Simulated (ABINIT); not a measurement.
## Input and output of a self-consistent single point for Sr (P6_3/mmc, 2 atoms in the cell) (ABINIT)

Method: PBEsol, norm-conserving pseudopotentials (PseudoDojo nc-sr-04 PBEsol standard) (plane waves; ABINIT).

Input:

```
# Sr, PseudoDojo nc-sr-04 PBEsol standard
pp_dirpath "./"
pseudos "Sr.upf"
acell 3*1.0 Angstrom
rprim
         4.2586177846    0.0000000500    0.0000000000
        -2.1293089356    3.6880711615    0.0000000000
         0.0000000000    0.0000000000    6.9748190000
natom 2
ntypat 1
znucl 38
typat 1 1
xred
         0.3333333333    0.6666666667    0.2500000000
         0.6666666667    0.3333333333    0.7500000000
ecut 34 Ha
occopt 7
tsmear 0.272 eV
nband 15
kptopt 1
ngkpt 12 12 7
nshiftk 1
shiftk 0 0 0
nstep 50
tolvrs 1.0e-11
prtwf 0
prtden 0
enunit 1
```

Log, with long lists cut:

```
 Symmetries : space group P6_3/m m c (#194); Bravais hP (primitive hexag.)

 -outvars: echo values of preprocessed input variables --------
            acell      1.8897261329E+00  1.8897261329E+00  1.8897261329E+00 Bohr
             ecut      3.40000000E+01 Hartree
           enunit           1
              ixc     -116133
         kptrlatt       12    0    0      0   12    0      0    0    7
          kptrlen      9.22634842E+01
            natom           2
            nband          15
            ngfft          45      45      72
             nkpt          76
            nstep          50
             nsym          24
           ntypat           1
           occopt           7
            rprim      4.2586177846E+00  5.0000000000E-08  0.0000000000E+00
                      -2.1293089356E+00  3.6880711615E+00  0.0000000000E+00
                       0.0000000000E+00  0.0000000000E+00  6.9748190000E+00
          spgroup         194
           tolvrs      1.00000000E-11
           tsmear      9.99581651E-03 Hartree
            typat      1  1
             xred      3.3333333333E-01  6.6666666667E-01  2.5000000000E-01
                       6.6666666667E-01  3.3333333333E-01  7.5000000000E-01
            znucl       38.00000

== DATASET  1 ==================================================================

 Real(R)+Recip(G) space primitive vectors, cartesian coordinates (Bohr,Bohr^-1):
 R(1)=  8.0476213  0.0000001  0.0000000  G(1)=  0.1242603  0.0717417  0.0000000
 R(2)= -4.0238107  6.9694445  0.0000000  G(2)= -0.0000000  0.1434835  0.0000000
 R(3)=  0.0000000  0.0000000 13.1804977  G(3)=  0.0000000  0.0000000  0.0758697
 Unit cell volume ucvol=  7.3926051E+02 bohr^3
 Angles (23,13,12)=  9.00000000E+01  9.00000000E+01  1.20000000E+02 degrees

 getcut: wavevector=  0.0000  0.0000  0.0000  ngfft=  45  45  72
         ecut(hartree)=     34.000   => boxcut(ratio)=   2.08112

12 -116133 2 -1 1834                          pspcod,pspxc,lmax,lloc,mmax
     nproj     2     2     2

   4.98580477E+02                                ecore*ucvol(ha*bohr**3)

_setup2: Arith. and geom. avg. npw (full set) are    7000.396    7000.384

--- !BeginCycle
solver: {iscf: 7, nstep: 50, nline: 4, wfoptalg: 0, }
tolerances: {tolvrs: 1.00E-11, }
...

     iter   Etot(hartree)      deltaE(h)  residm     vres2
 ETOT  1  -68.367330408931    -6.837E+01 7.086E-02 1.127E+00
 ETOT  2  -68.400783017597    -3.345E-02 4.621E-03 2.200E-01
 ETOT  3  -68.400803100817    -2.008E-05 9.040E-04 9.254E-03
 ETOT  4  -68.400804307393    -1.207E-06 6.450E-04 5.685E-04
 ETOT  5  -68.400804356255    -4.886E-08 3.245E-04 1.174E-05
 ETOT  6  -68.400804357225    -9.693E-10 2.869E-04 3.300E-07
 ETOT  7  -68.400804357253    -2.801E-11 2.087E-04 6.335E-09
 ETOT  8  -68.400804357251     2.061E-12 2.071E-04 7.868E-11
 ETOT  9  -68.400804357252    -1.108E-12 1.215E-04 6.685E-13

 At SCF step    9       vres2   =  6.68E-13 < tolvrs=  1.00E-11 =>converged.

 Cartesian components of stress tensor (hartree/bohr^3)
  sigma(1 1)=  1.74460185E-05  sigma(3 2)=  0.00000000E+00
  sigma(2 2)=  1.74460185E-05  sigma(3 1)=  0.00000000E+00
  sigma(3 3)=  1.71078159E-05  sigma(2 1)=  0.00000000E+00

 ----iterations are completed or convergence reached----

 reduced coordinates (array xred) for    2 atoms
       0.333333333333      0.666666666667      0.250000000000
       0.666666666667      0.333333333333      0.750000000000
 cartesian forces (eV/Angstrom) at end:
    1     -0.00000000000000     0.00000000000000    -0.00000000000000
    2      0.00000000000000    -0.00000000000000    -0.00000000000000
 frms,max,avg= 2.5847678E-28 3.2259853E-28   0.000E+00  0.000E+00  0.000E+00 e/A
 length scales=  1.889726132886  1.889726132886  1.889726132886 bohr
              =  1.000000000000  1.000000000000  1.000000000000 angstroms
 Fermi (or HOMO) energy (eV) =   4.13128   Average Vxc (eV)=  -7.58503
 Eigenvalues (   eV  ) for nkpt=  76  k points:
 kpt#   1, nband= 15, wtk=  0.00099, kpt=  0.0000  0.0000  0.0000 (reduced coord)
 -32.36170  -32.34756  -14.45647  -14.28695  -14.28695  -14.25971  -14.25971  -14.25637
   0.48712    3.00084    4.21337    6.45294    6.46440    6.46442    6.87077
 prteigrs : prtvol=0 or 1, do not print more k-points.

--- !EnergyTerms
comment             : Components of total free energy in Hartree
kinetic             :  1.81536062362191E+01
hartree             :  1.38313965855189E+01
xc                  : -1.64910447009530E+01
Ewald energy        : -4.02438899416757E+01
psp_core            :  6.74431368044821E-01
local_psp           : -5.45817918947991E+01
non_local_psp       :  1.02602421037836E+01
internal            : -6.83970502438614E+01
'-kT*entropy'       : -3.75411339045523E-03
total_energy        : -6.84008043572518E+01
total_energy_eV     : -1.86128054369794E+03
band_energy         : -1.06513066273472E+01
...

-Cartesian components of stress tensor (GPa)         [Pressure= -5.0996E-01 GPa]
- sigma(1 1)=  5.13279500E-01  sigma(3 2)=  0.00000000E+00
- sigma(2 2)=  5.13279500E-01  sigma(3 1)=  0.00000000E+00
- sigma(3 3)=  5.03329237E-01  sigma(2 1)=  0.00000000E+00

 Calculation completed.
```

The run converged in 9 iterations.

The starting cell comes from a database of computed structures (which also holds hypothetical and non-ambient phases and stackings), without a prior relaxation at this level. Its lattice was rescaled by a random factor within 2.5 % of one.

Cost on one core of a shared machine: roughly 2 min.
